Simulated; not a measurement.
Consider WSi2 (space group I4/mmm, No. 139; a = 3.2292 Å, c = 7.8672 Å).

Structures relaxed with PBE (PAW, no spin-orbit coupling).

Base:

Simulated powder pattern, Cu Kα, λ = 1.54184 Å (kinematic, ideal powder, no thermal factors, no anomalous dispersion; the 8 strongest lines at most, above 2 %, up to 2θ = 90°):

| 2θ (°) | I/Imax (%) | hkl |
|---|---|---|
| 22.60 | 49 | (002) |
| 29.91 | 100 | (101) |
| 39.46 | 59 | (110) |
| 44.51 | 84 | (103) |
| 45.96 | 33 | (112) |
| 57.04 | 20 | (200) |
| 65.74 | 23 | (211) |
| 75.10 | 37 | (213) |

Modification: C takes the place of Si on all its sites; the structure is relaxed again.

After the change:

Simulated powder pattern, Cu Kα, λ = 1.54184 Å (kinematic, ideal powder, no thermal factors, no anomalous dispersion; the 8 strongest lines at most, above 2 %, up to 2θ = 90°):

```tsv
2θ (°)	I/Imax (%)	hkl
29.77	40	(002)
33.02	100	(101)
42.02	38	(110)
52.34	34	(112)
54.93	33	(103)
69.27	15	(202)
71.08	25	(211)
86.54	19	(213)
```

The indices refer to each structure's own conventional cell; one index is shown for lines that coincide.

Whether these cells are dynamically stable was not tested. As relaxed here, WC2 is a hypothetical phase, not in the database extracts checked. All final runs are without spin polarisation. WC2 changed shape or symmetry markedly on relaxing and may have left the parent's structure type.
